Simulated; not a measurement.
Starting structure for the (31-41) surface of hcp Sc in its 1x1 cell, outermost plane spacing 0.13 Å in the ideal cut.

```
CELL_PARAMETERS angstrom
      6.14017     0.00000     0.00000
      0.14219    10.18870     0.00000
      0.00000     0.00000    26.50000
ATOMIC_POSITIONS crystal
  Sc 0.67905 0.90772 0.30422
  Sc 0.89343 0.61821 0.30918
  Sc 0.96530 0.17068 0.33396
  Sc 0.17967 0.88117 0.33892
  Sc 0.25154 0.43364 0.36370
  Sc 0.46591 0.14414 0.36866
  Sc 0.53778 0.69661 0.39344
  Sc 0.75215 0.40710 0.39839
  Sc 0.82402 0.95957 0.42318
  Sc 0.03839 0.67007 0.42813
  Sc 0.11026 0.22254 0.45291
  Sc 0.32463 0.93303 0.45787
  Sc 0.39650 0.48550 0.48265
  Sc 0.61087 0.19599 0.48761
  Sc 0.68274 0.74846 0.51239
  Sc 0.89712 0.45896 0.51735
  Sc 0.96898 0.01143 0.54213
  Sc 0.18336 0.72192 0.54709
  Sc 0.25522 0.27439 0.57187
  Sc 0.46960 0.98488 0.57682
  Sc 0.54147 0.53735 0.60161
  Sc 0.75584 0.24785 0.60656
  Sc 0.82771 0.80032 0.63134
  Sc 0.04208 0.51081 0.63630
  Sc 0.11395 0.06328 0.66108
  Sc 0.32832 0.77378 0.66604
  Sc 0.40019 0.32625 0.69082
  Sc 0.61456 0.03674 0.69578
```

All values below come from PBE (plane waves to 420 eV, PAW).

Slab: 28 atoms, 10.4 Å thick at the start (thin: gaps and levels are the slab's own); k 6x4x1, smearing 0.1 eV, dipole-corrected; all atoms relaxed; symmetry of the start imposed; no spin, no spin-orbit, no U.

Problem. Which atoms move most when this structure relaxes, how far, and what energy is gained?

Solution. the energy falls by 0.50 eV. Moves over a fifth of the largest (Å, atoms counted from 1):

```json
[
 {"atom": "Sc2", "Δx": "-0.39", "Δy": "-0.22", "Δz": "0.19"},
 {"atom": "Sc27", "Δx": "0.39", "Δy": "0.22", "Δz": "-0.19"},
 {"atom": "Sc4", "Δx": "-0.11", "Δy": "-0.18", "Δz": "0.06"},
 {"atom": "Sc25", "Δx": "0.11", "Δy": "0.18", "Δz": "-0.06"},
 {"atom": "Sc1", "Δx": "-0.07", "Δy": "-0.05", "Δz": "0.14"},
 {"atom": "Sc28", "Δx": "0.07", "Δy": "0.05", "Δz": "-0.14"},
 {"atom": "Sc5", "Δx": "0.11", "Δy": "0.09", "Δz": "-0.02"},
 {"atom": "Sc24", "Δx": "-0.11", "Δy": "-0.09", "Δz": "0.02"},
 {"atom": "Sc8", "Δx": "0.07", "Δy": "-0.04", "Δz": "0.11"},
 {"atom": "Sc21", "Δx": "-0.07", "Δy": "0.04", "Δz": "-0.11"},
 {"atom": "Sc6", "Δx": "-0.03", "Δy": "-0.09", "Δz": "0.07"},
 {"atom": "Sc7", "Δx": "-0.05", "Δy": "0.04", "Δz": "0.10"},
 {"atom": "Sc22", "Δx": "0.05", "Δy": "-0.04", "Δz": "-0.10"},
 {"atom": "Sc23", "Δx": "0.03", "Δy": "0.09", "Δz": "-0.07"}
]
```

Path of the relaxation:

```
step  E − E_final (eV)  largest force component (eV/Å)
----  ----------------  ------------------------------
1                0.501                           0.466
2                0.092                           0.144
3                0.039                           0.117
4                0.004                           0.050
5                0.000                           0.022
6                0.000                           0.008
```
